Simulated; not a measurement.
Start from PbClF (space group P4/nmm, No. 129).

```
CELL_PARAMETERS angstrom
      4.06843     0.00000     0.00000
      0.00000     4.06843     0.00000
      0.00000     0.00000     7.19293
ATOMIC_POSITIONS crystal
  Pb 0.00000 0.50000 0.79261
  Pb 0.50000 0.00000 0.20739
  Cl 0.50000 0.00000 0.64700
  Cl 0.00000 0.50000 0.35300
  F  0.50000 0.50000 0.00000
  F  0.00000 0.00000 0.00000
```

Cartesian axes are those of the cell as printed.

Level of theory: PBEsol, PAW, 420 eV (no spin-orbit coupling).

One thing is altered: an isotropic linear strain of +0.53 %; the atoms relax in the strained cell.

**Question.** Predict the stress tensor and what it implies for the stiffness.

**Answer.** Stress of the strained cell less that of the base (GPa, compression positive):
```
  -0.91    0.00    0.00
   0.00   -0.91    0.00
   0.00    0.00   -0.80
```

Then B = −ΔP/(ΔV/V₀) with ΔV/V₀ = 0.0160 gives secant stiffness values (nonlinear terms included at this strain): B (at held cell shape, above the free-shape value) ≈ 54 GPa.

No phonon test of stability was made.
